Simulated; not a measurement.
Computed paths: Au vacancy in ZnAu (Pm-3m), neutral cell

Defect migration in ZnAu (Pm-3m): Au vacancy, neutral cell. Calculation: PBE, PAW (plane waves to 420 eV).

36-site cell at the relaxed PBE lattice, a 2×2×3 k-point mesh shifted by half a step, smearing 0.10 eV, spin-restricted, no finite-size correction. Energies are static. Spin-orbit coupling is left out. Forms of the defect that were not tried may lie lower.

Barriers: single points on a 3×3×5 k-point mesh shifted by half a step at the bands' geometries.

```json
[
 {"Route": "a nearby Au atom hops onto the vacant site", "Start site over the lowest site run (eV)": "0.00", "Hop (Å)": "3.27", "Forward barrier (eV)": "0.80", "Backward barrier (eV)": "0.80", "Neighbours at the start": "Au at 3.09, 2 Au at 3.19, 2 Au at 3.24; 4 Zn at 2.71, 4 Zn at 2.76 Å", "Neighbours at the saddle": "4 Zn at 2.57 Å", "Saddle order": "not checked, on a symmetry element", "Forward, on the band's own sampling (eV)": "0.83"}
]
```

Paths come from CI-NEB runs.  A band can be held on a symmetry element, so unchecked saddle points there may be too high.

The whole set of runs took around 2.4 core-hours (rough).
